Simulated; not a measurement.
## Amorphous silicon nitride (Si36N48)

A CHGNet melt-quench gave the starting glass, which DFT then relaxed. N atoms were pushed apart under 1.9 Å during the dynamics, to hinder bonds among them. The hot cell started wider than the set density and was brought back towards it in steps. It is the lowest in DFT energy of 2 quenches. It is a model cell: composition and starting density were chosen by hand, and all elements were melted together. No dispersion term was used.

Methods: PBE, scalar-relativistic without spin-orbit coupling; r2SCAN, scalar-relativistic without spin-orbit coupling. Geometry, pressure, stress and energy are those of the PBE run. Its sampling: a 2×2×2 Γ-centred mesh; Fermi-Dirac width 0.02 eV; no spin polarisation. Other functionals are single points at the zone centre (r2SCAN at 500 eV), free to take moments where seeds were set. At PBE the levels at the filled edge of the gap are localised (band-tail or defect states), and the nearest spread-out levels lie 3.0 eV apart at the zone centre.

The number of atoms in the cell is 84 and the density (held, not predicted) is 2.89 g/cm^3. The volume per atom is 11.53 Å³ and the pressure on a 2×2×2 Γ-centred mesh is -0.64 GPa. The largest force and stress component on that mesh (the relaxation ran on the zone centre alone) is 0.09 eV/Å and 5.1 GPa and the energy relative to beta Si3N4 (lowest mix at this level among the phases computed, not always the ambient ones) is 0.291 eV/atom. The level gap on a 2×2×2 Γ-centred mesh (PBE) is 2.45 eV. The level gap at the zone centre (PBE) comes out as 2.47 eV and the level gap at the zone centre (r2SCAN) is 2.90 eV.

Neighbours within Si-Si 2.60 Å, Si-N 2.08 Å, N-N 1.70 Å count as bonded. Two cations that share two anions don't count as bonded, nor two that share one unless they lie closer than Si-Si 2.38 Å.

```
Property                                                          Result
---------------------------------  -------------------------------------
Mean coordination of Si by anions             3.97 (1 with 3, 35 with 4)
Mean coordination of N                        2.98 (1 with 2, 47 with 3)
Mean Si-N bond                     1.760 Å (spread 0.046 Å, 143 counted)
Bond angle at Si                               mean 109.3°, spread 11.4°
```

Its density started from a set value of 2.89 g/cm³. Cooling (nominally 300 K/ps over its main leg) ran many orders faster than in experiment, which tends to leave more defects and strain. A cell of this size samples the disorder only roughly. The volume was held where the preparation left it, at a PBE pressure of -0.6 GPa (tension). Stress components on the final sampling reach 5.1 GPa.
